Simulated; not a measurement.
Start of a relaxation of (Ge)7/(GaAs)7 zinc blende (110) superlattice on Ge (the substrate's cell is 0.3 % off cubic on its mesh, so the two in-plane strains differ):

```yaml
crystal:
  lattice:
    - [4.07765, 0.00000, 0.00000]
    - [0.00000, 5.75065, 0.00000]
    - [0.00000, 0.00000, 28.50140]
  atoms:
    - { symbol: Ge, position: [0.00000, 0.00000, 0.00000] }
    - { symbol: Ge, position: [0.50000, 0.25000, 0.00000] }
    - { symbol: Ge, position: [0.50000, 0.50000, 0.07153] }
    - { symbol: Ge, position: [0.00000, 0.75000, 0.07153] }
    - { symbol: Ge, position: [0.00000, 0.00000, 0.14307] }
    - { symbol: Ge, position: [0.50000, 0.25000, 0.14307] }
    - { symbol: Ge, position: [0.50000, 0.50000, 0.21460] }
    - { symbol: Ge, position: [0.00000, 0.75000, 0.21460] }
    - { symbol: Ge, position: [0.00000, 0.00000, 0.28614] }
    - { symbol: Ge, position: [0.50000, 0.25000, 0.28614] }
    - { symbol: Ge, position: [0.50000, 0.50000, 0.35767] }
    - { symbol: Ge, position: [0.00000, 0.75000, 0.35767] }
    - { symbol: Ge, position: [0.00000, 0.00000, 0.42920] }
    - { symbol: Ge, position: [0.50000, 0.25000, 0.42920] }
    - { symbol: Ga, position: [0.50000, 0.50000, 0.50063] }
    - { symbol: As, position: [0.00000, 0.75000, 0.50063] }
    - { symbol: Ga, position: [0.00000, 0.00000, 0.57196] }
    - { symbol: As, position: [0.50000, 0.25000, 0.57196] }
    - { symbol: Ga, position: [0.50000, 0.50000, 0.64328] }
    - { symbol: As, position: [0.00000, 0.75000, 0.64328] }
    - { symbol: Ga, position: [0.00000, 0.00000, 0.71460] }
    - { symbol: As, position: [0.50000, 0.25000, 0.71460] }
    - { symbol: Ga, position: [0.50000, 0.50000, 0.78593] }
    - { symbol: As, position: [0.00000, 0.75000, 0.78593] }
    - { symbol: Ga, position: [0.00000, 0.00000, 0.85725] }
    - { symbol: As, position: [0.50000, 0.25000, 0.85725] }
    - { symbol: Ga, position: [0.50000, 0.50000, 0.92857] }
    - { symbol: As, position: [0.00000, 0.75000, 0.92857] }
```

Calculation: PBE (plane waves to 420 eV, PAW). No spin–orbit coupling. Its k-point mesh 8×6×1, Fermi–Dirac width 0.01 eV.

Held fixed: cell quantities a, b, angles; free forces relaxed under 0.02 eV/Å.

What does it relax into, and how much energy is released?

The energy falls by 0.050 eV, and the end has space group Pmm2, which the start had and the run cannot lower.

```yaml
crystal:
  lattice:
    - [4.07765, 0.00000, 0.00000]
    - [0.00000, 5.75065, 0.00000]
    - [0.00000, 0.00000, 28.51691]
  atoms:
    - { symbol: Ge, position: [0.00000, 0.99603, 0.00116] }
    - { symbol: Ge, position: [0.50000, 0.24545, 0.99906] }
    - { symbol: Ge, position: [0.50000, 0.48473, 0.07168] }
    - { symbol: Ge, position: [0.00000, 0.73516, 0.07137] }
    - { symbol: Ge, position: [0.00000, 0.98689, 0.14287] }
    - { symbol: Ge, position: [0.50000, 0.23740, 0.14324] }
    - { symbol: Ge, position: [0.50000, 0.48674, 0.21460] }
    - { symbol: Ge, position: [0.00000, 0.73734, 0.21460] }
    - { symbol: Ge, position: [0.00000, 0.98689, 0.28633] }
    - { symbol: Ge, position: [0.50000, 0.23740, 0.28597] }
    - { symbol: Ge, position: [0.50000, 0.48473, 0.35753] }
    - { symbol: Ge, position: [0.00000, 0.73516, 0.35784] }
    - { symbol: Ge, position: [0.00000, 0.99603, 0.42804] }
    - { symbol: Ge, position: [0.50000, 0.24545, 0.43014] }
    - { symbol: Ga, position: [0.50000, 0.50422, 0.49972] }
    - { symbol: As, position: [0.00000, 0.75704, 0.50118] }
    - { symbol: Ga, position: [0.00000, 0.01474, 0.57202] }
    - { symbol: As, position: [0.50000, 0.26389, 0.57233] }
    - { symbol: Ga, position: [0.50000, 0.51266, 0.64354] }
    - { symbol: As, position: [0.00000, 0.76227, 0.64318] }
    - { symbol: Ga, position: [0.00000, 0.01273, 0.71460] }
    - { symbol: As, position: [0.50000, 0.26223, 0.71460] }
    - { symbol: Ga, position: [0.50000, 0.51266, 0.78567] }
    - { symbol: As, position: [0.00000, 0.76227, 0.78602] }
    - { symbol: Ga, position: [0.00000, 0.01474, 0.85719] }
    - { symbol: As, position: [0.50000, 0.26389, 0.85687] }
    - { symbol: Ga, position: [0.50000, 0.50422, 0.92948] }
    - { symbol: As, position: [0.00000, 0.75704, 0.92803] }
```
